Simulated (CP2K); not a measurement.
# CP2K run on BAs (R3m, 2 atoms in the cell): self-consistent single point

Level of theory: PBE, GPW, DZVP-MOLOPT-SR-GTH basis, GTH-PBE potentials (GTH_POTENTIALS) run with CP2K.

Input as run:

```
&GLOBAL
  PROJECT bulk
  RUN_TYPE ENERGY_FORCE
  PRINT_LEVEL MEDIUM
&END GLOBAL
&FORCE_EVAL
  METHOD Quickstep
  STRESS_TENSOR ANALYTICAL
  &DFT
    BASIS_SET_FILE_NAME BASIS_MOLOPT
    POTENTIAL_FILE_NAME GTH_POTENTIALS
    &QS
      METHOD GPW
      EPS_DEFAULT 1E-10
    &END QS
    &MGRID
      CUTOFF 400
      REL_CUTOFF 50
      NGRIDS 4
    &END MGRID
    &SCF
      SCF_GUESS ATOMIC
      EPS_SCF 1E-6
      MAX_SCF 100
      ADDED_MOS 4
      &DIAGONALIZATION
        ALGORITHM STANDARD
      &END DIAGONALIZATION
      &MIXING
        METHOD BROYDEN_MIXING
        ALPHA 0.3
        NBUFFER 12
        BETA 1
      &END MIXING
      &SMEAR ON
        METHOD FERMI_DIRAC
        ELECTRONIC_TEMPERATURE [K] 232.09
      &END SMEAR
    &END SCF
    &KPOINTS
      SCHEME MONKHORST-PACK 4 4 4
      GAMMA_CENTERED T
    &END KPOINTS
    &XC
      &XC_FUNCTIONAL PBE
      &END XC_FUNCTIONAL
    &END XC
    &PRINT
      &MO
        EIGENVALUES T
        OCCUPATION_NUMBERS T
        NDIGITS 8
        FILENAME mo
        &EACH
          QS_SCF 0
        &END EACH
        ADD_LAST NUMERIC
      &END MO
      &MULLIKEN ON
      &END MULLIKEN
    &END PRINT
  &END DFT
  &SUBSYS
    &CELL
      A 3.36983100 0.00000000 0.00000000
      B 1.68491500 2.91835900 0.00000000
      C 1.68491500 0.97278600 2.75145500
      PERIODIC XYZ
    &END CELL
    &COORD
      SCALED
      B        0.00605700     0.00605700     0.00605700
      As       0.25000000     0.25000000     0.25000000
    &END COORD
    &KIND B
      BASIS_SET DZVP-MOLOPT-SR-GTH-q3
      POTENTIAL GTH-PBE-q3
    &END KIND
    &KIND As
      BASIS_SET DZVP-MOLOPT-SR-GTH-q5
      POTENTIAL GTH-PBE-q5
    &END KIND
  &END SUBSYS
  &PRINT
    &FORCES ON
    &END FORCES
    &STRESS_TENSOR ON
    &END STRESS_TENSOR
  &END PRINT
&END FORCE_EVAL
```

Output (repeated stretches shortened):

```
 GLOBAL| Method name                                                        CP2K
 GLOBAL| Project name                                                       bulk
 GLOBAL| Run type                                                   ENERGY_FORCE

 CELL| Volume [angstrom^3]:                                            27.058845
 CELL| Vector a [angstrom]:       3.370     0.000     0.000   |a| =     3.369831
 CELL| Vector b [angstrom]:       1.685     2.918     0.000   |b| =     3.369831
 CELL| Vector c [angstrom]:       1.685     0.973     2.751   |c| =     3.369830
 CELL| Angle (b,c), alpha [degree]:                                    60.000006
 CELL| Angle (a,c), beta  [degree]:                                    60.000002
 CELL| Angle (a,b), gamma [degree]:                                    60.000005
 CELL| Numerically orthorhombic:                                              NO
 CELL| Periodicity                                                           XYZ

 DFT| Spin restricted Kohn-Sham (RKS) calculation                            RKS
 DFT| Multiplicity                                                             1
 DFT| Number of spin states                                                    1
 DFT| Charge                                                                   0
 DFT| XC density smoothing                                                  NONE
 DFT| XC derivatives                                                          PW

 QS| Method:                                                                 GPW
 QS| Density plane wave grid type                        NON-SPHERICAL FULLSPACE
 QS| Number of grid levels:                                                    4
 QS| Density cutoff [a.u.]:                                                200.0
 QS| Multi grid cutoff [a.u.]: 1) grid level                               200.0
   [... lines left out ...]
 BRILLOUIN| Wavefunction type                                            COMPLEX
 BRILLOUIN| List of Kpoints [2 Pi/Bohr]                                       36
 BRILLOUIN| Number           Weight            X              Y              Z
 BRILLOUIN|     1           0.03125       -0.25000       -0.25000       -0.25000
 BRILLOUIN|     2           0.03125       -0.25000       -0.25000        0.00000
 BRILLOUIN|     3           0.03125       -0.25000       -0.25000        0.25000
   [... 33 lines left out ...]
 *******************************************************************************

 Extrapolation method: initial_guess

 Re-scaling the density matrix to get the right number of electrons
                  # Electrons              Trace(P)               Scaling factor
                            8                 8.000                        1.000

 Number of electrons:                                                          8
 Number of occupied orbitals:                                                  4
 Number of molecular orbitals:                                                 8

 Number of orbital functions:                                                 26
 Number of independent orbital functions:                                     26
 SCF WAVEFUNCTION OPTIMIZATION

  Step     Update method      Time    Convergence         Total energy    Change
     1 NoMix/Diag. 0.30E+00      -     1.13874414        -9.3287995363 -9.33E+00
     2 Broy./Diag. 0.30E+00      -     0.11951966        -8.9161656492  4.13E-01
     3 Broy./Diag. 0.30E+00      -     0.16605139        -9.0215594846 -1.05E-01
     4 Broy./Diag. 0.30E+00      -     0.02136867        -9.0981370522 -7.66E-02
     5 Broy./Diag. 0.30E+00      -     0.00436940        -9.1226906174 -2.46E-02
     6 Broy./Diag. 0.30E+00      -     0.00202489        -9.1343841126 -1.17E-02
     7 Broy./Diag. 0.30E+00      -     0.00003546        -9.1350058679 -6.22E-04
     8 Broy./Diag. 0.30E+00      -     0.00004935        -9.1352303389 -2.24E-04
     9 Broy./Diag. 0.30E+00      -     0.00000617        -9.1352843423 -5.40E-05
    10 Broy./Diag. 0.30E+00      -     0.00000128        -9.1352980874 -1.37E-05
    11 Broy./Diag. 0.30E+00      -     0.00000037        -9.1352987900 -7.03E-07
  *** SCF run converged in    11 steps ***

  Electronic density on regular grids:         -8.0000000000        0.0000000000
  Core density on regular grids:                7.9999999982       -0.0000000018
  Total charge density on r-space grids:       -0.0000000018
  Total charge density g-space grids:          -0.0000000018

  Overlap energy of the core charge distribution:               0.00000009245439
  Self energy of the core charge distribution:                -19.62168858820840
  Core Hamiltonian energy:                                      5.14148563902807
  Hartree energy:                                               8.05358500005643
  Exchange-correlation energy:                                 -2.70868093328680
  Electronic entropic energy:                                  -0.00000000000011
  Fermi energy:                                                 0.28288124709019

  Total energy:                                                -9.13529878995641
  Total energy (extrapolated to T->0):                         -9.13529878995636

                     Mulliken Population Analysis

 #  Atom  Element  Kind  Atomic population                           Net charge
       1     B        1          2.934235                              0.065765
       2     As       2          5.065765                             -0.065765
 # Total charge                              8.000000                  0.000000

 ENERGY| Total FORCE_EVAL ( QS ) energy [hartree]             -9.135298851779847

 FORCES| Atomic forces [hartree/bohr]
 FORCES|   Atom     x               y               z               |f|
 FORCES|      1 -1.54193478E-02 -8.90234789E-03 -6.29489215E-03   1.88847492E-02
 FORCES|      2  1.54195224E-02  8.90244870E-03  6.29496343E-03   1.88849631E-02
 FORCES| Sum     1.74604556E-07  1.00808760E-07  7.12811225E-08
 FORCES| Total atomic force                                       2.13846103E-07

 STRESS| Analytical stress tensor [bar]
 STRESS|                        x                   y                   z
 STRESS|      x        7.02710552432E+04   1.68839773244E+04   1.19388649178E+04
 STRESS|      y        1.68839773244E+04   5.07756741296E+04   6.89280578427E+03
 STRESS|      z        1.19388649178E+04   6.89280578427E+03   4.59019467366E+04
 STRESS| 1/3 Trace                                             5.56495587031E+04
```

The run converged in 11 iterations.

The starting cell has typed, rounded lattice constants, without a prior relaxation at this level. Its lattice was rescaled by up to half a per cent. One atom was moved a little off its site on purpose. Values carry the incompleteness of an atom-centred basis. With a pressure of about 6 GPa the cell is away from its equilibrium volume at this level.
